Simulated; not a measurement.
Base system: TiB2 (space group P6/mmm, No. 191; a = 3.0324 Å, c = 3.2238 Å; relaxed with 0.1 eV smearing). Axes: x lies along a and z along c of the hexagonal cell.

Computed with PBE (plane waves to 420 eV, PAW, no spin-orbit coupling).

Strains are applied to the cell and any free atomic positions relax; under biaxial strain the out-of-plane vector relaxes too.

One change was made to it. Results:

The pressure (mean of the normal stresses, compression positive) goes from zero to 4.7 GPa; the shortest interatomic distance decreases by 0.018 Å (1.751 Å → 1.733 Å).

Q: What was done to the base?
A. biaxial strain −1.00 %, plane normal [001], relaxed out of plane
B. biaxial strain +0.50 %, plane normal [001], relaxed out of plane
C. biaxial strain −2.00 %, plane normal [001], relaxed out of plane
D. biaxial strain +2.50 %, plane normal [001], relaxed out of plane
E. biaxial strain +1.50 %, plane normal [001], relaxed out of plane

A: A, biaxial strain −1.00 %, plane normal [001], relaxed out of plane. For comparison, the pressure in the other runs: biaxial strain +0.50 %, plane normal [001], relaxed out of plane gives -2.2 GPa; biaxial strain +2.50 %, plane normal [001], relaxed out of plane gives -10.2 GPa; biaxial strain −2.00 %, plane normal [001], relaxed out of plane gives 9.7 GPa; biaxial strain +1.50 %, plane normal [001], relaxed out of plane gives -6.3 GPa.

Stability against distortions was not tested. All final runs are without spin polarisation.

The program is a code for electronic structure.
